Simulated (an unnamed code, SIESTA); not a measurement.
Code comparison for ZrZnNi4 (F-43m, 6 atoms in the cell)

Self-consistent single point in the non-magnetic state.

```yaml
crystal:
  lattice:
    - [0.00000, 3.35467, 3.35467]
    - [3.35467, 0.00000, 3.35467]
    - [3.35467, 3.35467, 0.00000]
  atoms:
    - { symbol: Zr, position: [0.00000, 0.00000, 0.00000] }
    - { symbol: Zn, position: [0.75000, 0.75000, 0.75000] }
    - { symbol: Ni, position: [0.37592, 0.87224, 0.37592] }
    - { symbol: Ni, position: [0.37592, 0.37592, 0.37592] }
    - { symbol: Ni, position: [0.87224, 0.37592, 0.37592] }
    - { symbol: Ni, position: [0.37592, 0.37592, 0.87224] }
```

Shared settings, as the unnamed code writes them: kpoints.mp_grid.grid = 9 9 9; magnetization.spin_orbit = true; scf.occupations.method = gaussian; scf.occupations.width = 0.136 eV. Potentials and cutoffs stand in the table.

| code | model | pressure (GPa) | largest force (eV/Å) | cutoff |
|---|---|---|---|---|
| unnamed code | PBEsol with spin-orbit coupling, PAW files made with PBE | -2.05 | 0.031 | default |
| SIESTA | GGA PBEsol with spin-orbit coupling, numerical atomic orbitals DZP, PseudoDojo PBEsol fully relativistic norm-conserving potentials (rewritten from UPF to PSML) | – | 0.138 | grid 300 Ry |

A dash marks a value that a program does not give, or that is left out as unsure.

The spread over the programs that give each value: largest force within 0.107 eV/Å in magnitude. The forces on the Ni atoms point in opposite directions in the two programs, so as vectors they differ by more than that.

SIESTA uses small atom-centred bases, whose incompleteness enters pressures, forces and empty levels differently from a plane-wave cutoff.

The starting cell comes from a database of computed structures (which also holds hypothetical and non-ambient phases and stackings), without a prior relaxation at this level.

Keys are those of the unnamed code.
